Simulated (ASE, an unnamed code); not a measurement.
One thermal frame of CuGaSe2 (chalcopyrite), cell Ga16Cu16Se32, started from the crystal [in the CHGNet run: it stayed crystalline; mean temperature 298 K (target 300 K); density 5.30 g/cm³, volume +5 % from the start crystal's], 300 K, computed in the unnamed code (plane waves, PAW) at several levels on the same positions and k-sampling (Γ only); no spin polarisation or spin-orbit coupling.

The frame comes from MD with CHGNet (ASE). The base level is PBE, large-core Se (cutoff 420 eV), whose static pressure on this k-sampling is 0.8 GPa. On the run's last frame a denser k-mesh moved the forces by 0.038 eV/Å rms, the static pressure by -0.57 GPa and the free energy by -46 meV/atom, which is about how far such values are converged. CHGNet's forces on these frames are only 0.67 times the DFT ones, so the atoms are displaced more than DFT's own dynamics would at this temperature. That check is the base level's. Differences between levels on one k-sampling err less than the absolute values. The r2SCAN run has the Se 3d electrons in the valence, unlike the base, so its differences from the base hold the change of core as well as that of functional. Cutoffs of the other levels: 500 eV for r2SCAN, the files' default (420 eV for most) otherwise. Volume per atom 22.79 Å³.

| level | static pressure less the base's (GPa) | rms force change from the base (eV/Å) | cost |
|---|---|---|---|
| PBE, large-core Se | 0 | 0 | (base) |
| r2SCAN | … | 0.09 | about 5 core-minutes (a rough figure) |

Task: Some entries are withheld; supply them.

Result: 
- r2SCAN, static pressure less the base's (GPa): -2.8

The unnamed code is a quantum-chemistry and plane-wave program.
